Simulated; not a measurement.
Starting geometry of a relaxation of a model of amorphous Si$_{24}$O$_{49}$Na$_{2}$, as a machine-learned potential (CHGNet) left it. It is a model cell: composition and starting density were chosen by hand, and all elements were melted together.

```yaml
crystal:
  lattice:
    - [10.41437, 0.00000, 0.00000]
    - [0.00000, 10.41437, 0.00000]
    - [0.00000, 0.00000, 10.41437]
  atoms:
    - { symbol: Si, position: [0.30936, 0.49391, 0.74120] }
    - { symbol: Si, position: [0.35352, 0.18929, 0.72512] }
    - { symbol: Si, position: [0.88821, 0.44548, 0.36546] }
    - { symbol: Si, position: [0.01358, 0.94993, 0.01913] }
    - { symbol: Si, position: [0.28225, 0.86010, 0.10114] }
    - { symbol: Si, position: [0.14020, 0.71705, 0.63299] }
    - { symbol: Si, position: [0.26223, 0.84144, 0.40997] }
    - { symbol: Si, position: [0.57604, 0.19476, 0.22949] }
    - { symbol: Si, position: [0.52310, 0.81644, 0.52924] }
    - { symbol: Si, position: [0.78464, 0.32686, 0.12686] }
    - { symbol: Si, position: [0.15932, 0.42453, 0.27625] }
    - { symbol: Si, position: [0.88955, 0.93669, 0.55021] }
    - { symbol: Si, position: [0.05692, 0.24689, 0.07201] }
    - { symbol: Si, position: [0.48292, 0.05622, 0.97442] }
    - { symbol: Si, position: [0.52615, 0.69447, 0.04553] }
    - { symbol: Si, position: [0.53029, 0.41857, 0.10284] }
    - { symbol: Si, position: [0.83020, 0.20140, 0.53525] }
    - { symbol: Si, position: [0.18721, 0.97765, 0.62458] }
    - { symbol: Si, position: [0.90965, 0.83202, 0.78806] }
    - { symbol: Si, position: [0.75910, 0.67309, 0.52477] }
    - { symbol: Si, position: [0.55081, 0.11917, 0.50898] }
    - { symbol: Si, position: [0.73270, 0.87719, 0.00060] }
    - { symbol: Si, position: [0.56292, 0.64517, 0.74123] }
    - { symbol: Si, position: [0.25155, 0.43661, 0.00926] }
    - { symbol: O, position: [0.12955, 0.85082, 0.06219] }
    - { symbol: O, position: [0.81482, 0.44391, 0.22401] }
    - { symbol: O, position: [0.37699, 0.73925, 0.06409] }
    - { symbol: O, position: [0.19556, 0.50454, 0.13739] }
    - { symbol: O, position: [0.14881, 0.74787, 0.47371] }
    - { symbol: O, position: [0.09423, 0.28737, 0.21660] }
    - { symbol: O, position: [0.21003, 0.57782, 0.65200] }
    - { symbol: O, position: [0.03265, 0.49607, 0.34018] }
    - { symbol: O, position: [0.56605, 0.96481, 0.53351] }
    - { symbol: O, position: [0.85986, 0.79069, 0.49381] }
    - { symbol: O, position: [0.89628, 0.21665, 0.66879] }
    - { symbol: O, position: [0.62566, 0.72123, 0.45621] }
    - { symbol: O, position: [0.64149, 0.78985, 0.09521] }
    - { symbol: O, position: [0.26365, 0.53374, 0.88675] }
    - { symbol: O, position: [0.99815, 0.72275, 0.70984] }
    - { symbol: O, position: [0.50900, 0.14536, 0.09884] }
    - { symbol: O, position: [0.53839, 0.56976, 0.13958] }
    - { symbol: O, position: [0.82238, 0.92025, 0.69194] }
    - { symbol: O, position: [0.90687, 0.29212, 0.03371] }
    - { symbol: O, position: [0.73202, 0.19727, 0.20059] }
    - { symbol: O, position: [0.06096, 0.09277, 0.05545] }
    - { symbol: O, position: [0.62267, 0.98124, 0.94538] }
    - { symbol: O, position: [0.44289, 0.14055, 0.84772] }
    - { symbol: O, position: [0.83840, 0.05447, 0.46453] }
    - { symbol: O, position: [0.52559, 0.12033, 0.35349] }
    - { symbol: O, position: [0.27170, 0.87166, 0.25747] }
    - { symbol: O, position: [0.53492, 0.34742, 0.24297] }
    - { symbol: O, position: [0.03863, 0.96835, 0.58203] }
    - { symbol: O, position: [0.35640, 0.97417, 0.02085] }
    - { symbol: O, position: [0.70696, 0.62963, 0.67224] }
    - { symbol: O, position: [0.66617, 0.37464, 0.02869] }
    - { symbol: O, position: [0.43266, 0.17486, 0.59249] }
    - { symbol: O, position: [0.30408, 0.33767, 0.73189] }
    - { symbol: O, position: [0.86303, 0.93304, 0.07424] }
    - { symbol: O, position: [0.46025, 0.53035, 0.70501] }
    - { symbol: O, position: [0.40040, 0.38361, 0.02604] }
    - { symbol: O, position: [0.00630, 0.92833, 0.86472] }
    - { symbol: O, position: [0.26313, 0.97921, 0.48578] }
    - { symbol: O, position: [0.39844, 0.77170, 0.44573] }
    - { symbol: O, position: [0.22731, 0.09627, 0.71599] }
    - { symbol: O, position: [0.56051, 0.65379, 0.89747] }
    - { symbol: O, position: [0.50625, 0.77814, 0.68084] }
    - { symbol: O, position: [0.27811, 0.41318, 0.36617] }
    - { symbol: O, position: [0.81120, 0.54492, 0.45788] }
    - { symbol: O, position: [0.79842, 0.78364, 0.89025] }
    - { symbol: O, position: [0.22126, 0.83878, 0.69559] }
    - { symbol: O, position: [0.15670, 0.31529, 0.97145] }
    - { symbol: O, position: [0.66986, 0.21134, 0.54612] }
    - { symbol: O, position: [0.87630, 0.30287, 0.42396] }
    - { symbol: Na, position: [0.79428, 0.28351, 0.83113] }
    - { symbol: Na, position: [0.45080, 0.52604, 0.38452] }
```

Calculation: PBE, scalar-relativistic without spin-orbit coupling (plane waves to 420 eV, PAW). Sampling: the zone centre alone; Fermi-Dirac width 0.02 eV; no spin polarisation. The cell may change its volume and shape.

Cut-offs for bonds: Si-Si 2.60 Å, Si-O 1.90 Å, Si-Na 3.05 Å, O-O 1.58 Å, O-Na 2.78 Å, Na-Na 3.65 Å. Two cations that share two anions don't count as bonded, nor two that share one unless they lie closer than Si-Si 2.38 Å, Si-Na 2.96 Å, Na-Na 3.55 Å.

Q: What does the relaxation do?

A: The energy falls by 14 meV/atom in 20 steps, and the largest force component goes from 0.36 to 0.027 eV/Å. The run converged. The volume changes by +0.6 %, to 1136.8 Å³ (the energy change holds a step of up to some meV/atom where a fresh plane-wave basis is taken at the new cell). Stress components of up to 0.0 GPa stay. Mean coordination at one set of cut-offs (metal atoms count anions alone where O, N, F or Cl are present): Si 4.00 to 4.00, O 2.10 to 2.08, Na 3.50 to 3.00.

Q: How do the atoms move (Å, apart from the cell's own change and a common shift)?

A: 
| atom | dx | dy | dz |
|---|---|---|---|
| Na74 | 0.55 | 0.53 | 0.13 |
| O35 | -0.69 | 0.11 | 0.06 |
| O72 | -0.06 | 0.01 | -0.65 |
| O28 | 0.48 | -0.36 | 0.10 |
| O60 | 0.38 | 0.00 | -0.43 |
| O65 | -0.31 | 0.41 | -0.18 |
| O33 | 0.11 | -0.03 | -0.49 |
| O71 | 0.33 | -0.28 | 0.14 |
| O49 | -0.38 | 0.14 | -0.11 |
| O37 | -0.39 | 0.15 | -0.02 |
| O63 | 0.14 | -0.01 | -0.36 |
| O55 | 0.35 | 0.16 | 0.03 |
| O43 | 0.26 | 0.08 | 0.27 |
| O66 | -0.14 | 0.08 | -0.34 |
| Si24 | 0.29 | -0.23 | -0.03 |
| Si9 | 0.07 | 0.00 | -0.33 |
| O30 | 0.20 | -0.23 | 0.13 |
| O27 | -0.31 | -0.07 | 0.11 |
| O51 | -0.17 | 0.10 | -0.26 |
| O41 | -0.06 | 0.05 | -0.31 |
| O73 | 0.26 | 0.05 | 0.16 |
| Si23 | -0.14 | 0.24 | -0.14 |
| O50 | -0.29 | 0.01 | 0.10 |
| Si15 | -0.26 | 0.10 | -0.11 |
| O26 | -0.07 | -0.10 | 0.27 |
| O56 | 0.14 | -0.24 | 0.11 |
| Si21 | -0.06 | -0.05 | -0.28 |
| Si11 | 0.17 | -0.23 | 0.07 |
| Si16 | 0.15 | 0.07 | -0.23 |
| Si8 | -0.24 | 0.10 | -0.12 |
| Si13 | 0.17 | -0.14 | 0.18 |
| O62 | 0.21 | -0.14 | 0.13 |
| O25 | -0.23 | -0.02 | 0.14 |
| O68 | 0.24 | 0.07 | 0.12 |
| O48 | 0.19 | 0.05 | 0.18 |
| O32 | 0.10 | -0.06 | -0.24 |
| Si5 | -0.23 | -0.01 | 0.11 |
| O58 | -0.25 | 0.05 | 0.04 |
| O67 | -0.03 | -0.16 | 0.20 |
| O29 | 0.14 | -0.09 | 0.19 |
| O36 | 0.20 | -0.05 | -0.13 |
| O54 | -0.03 | 0.23 | -0.03 |
| Si22 | -0.20 | 0.07 | 0.04 |
| O38 | -0.04 | -0.18 | 0.05 |
| O40 | -0.17 | 0.06 | -0.06 |
| Na75 | -0.08 | 0.00 | -0.17 |
| O34 | 0.14 | 0.12 | 0.04 |
| O44 | -0.17 | 0.04 | -0.06 |
| O69 | -0.10 | -0.01 | 0.14 |
| Si4 | -0.16 | -0.03 | 0.07 |
| Si6 | 0.06 | -0.06 | 0.15 |
| O52 | 0.09 | 0.01 | 0.15 |
| Si12 | 0.08 | 0.05 | 0.14 |
| O53 | -0.12 | -0.05 | 0.11 |
| Si10 | 0.08 | 0.04 | 0.14 |
| Si18 | 0.08 | -0.07 | 0.13 |
| O31 | 0.00 | -0.06 | 0.16 |
| Si20 | 0.12 | 0.09 | -0.03 |
| Si17 | -0.14 | 0.04 | -0.03 |
| O47 | -0.13 | -0.04 | 0.06 |
| O42 | -0.01 | -0.04 | 0.14 |
| O39 | -0.05 | -0.05 | 0.11 |
| O45 | -0.08 | -0.08 | 0.07 |
| O70 | -0.01 | -0.05 | 0.12 |
| Si14 | -0.12 | 0.02 | 0.02 |
| Si3 | 0.10 | -0.01 | 0.07 |
| O57 | 0.10 | -0.05 | -0.04 |
| O61 | -0.05 | -0.06 | 0.09 |
| O59 | 0.02 | 0.11 | -0.02 |
| Si19 | -0.05 | -0.01 | 0.10 |
| O46 | -0.07 | 0.08 | -0.03 |
| O64 | -0.03 | -0.04 | 0.08 |
| Si2 | 0.01 | -0.07 | 0.06 |
| Si7 | 0.06 | -0.05 | 0.03 |
| Si1 | 0.02 | -0.06 | 0.02 |
